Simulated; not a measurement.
**CsPbBr3, response to strain**

Take CsPbBr₃ in the cubic perovskite structure (space group Pm-3m, No. 221; a = 5.770 Å) as the base.

Strains are applied to the cell and any free atomic positions relax.

Computed with LDA, no spin-orbit coupling.

Notes on the quantities. energy relative to the base: free energy F; electron mass: degenerate bands, along [100].

```csv
case,energy relative to the base,electron mass,hole mass,shortest interatomic distance,width of the top valence band
base,0 meV/atom,"0.066, 0.67, 0.67 mₑ (at R)",0.11 mₑ (at R),2.885 Å,2.37 eV
isotropic strain +0.60 %,+1.0 meV/atom,"0.070, 0.69, 0.69 mₑ (at R)",0.11 mₑ (at R),2.902 Å,2.24 eV
isotropic strain +1.20 %,+3.8 meV/atom,"0.073, 0.70, 0.70 mₑ (at R)",0.12 mₑ (at R),2.920 Å,2.12 eV
isotropic strain +1.80 %,+8.3 meV/atom,"0.076, 0.72, 0.72 mₑ (at R)",0.13 mₑ (at R),2.937 Å,2.00 eV
isotropic strain +2.40 %,+14 meV/atom,"0.079, 0.74, 0.74 mₑ (at R)",0.14 mₑ (at R),2.954 Å,1.89 eV
isotropic strain +3.00 %,[?],[?],[?],2.972 Å,[?]
```

Q: Fill in the withheld entries from the trend.

A: 
- isotropic strain +3.00 %, energy relative to the base: +22 meV/atom
- isotropic strain +3.00 %, electron mass: 0.082, 0.76, 0.76 mₑ (at R)
- isotropic strain +3.00 %, hole mass: 0.15 mₑ (at R)
- isotropic strain +3.00 %, width of the top valence band: 1.78 eV

With Pb present, leaving out spin-orbit coupling can change the band edges. The levels and masses belong to the bands next to the band gap. Effective masses come from finite differences of ±0.01 Å⁻¹. No phonon test of stability was made. Many cubic perovskites are stable only at high temperature; tilts and polar distortions were not tested. This is not the structure that CsPbBr3 has at room temperature and ambient pressure.
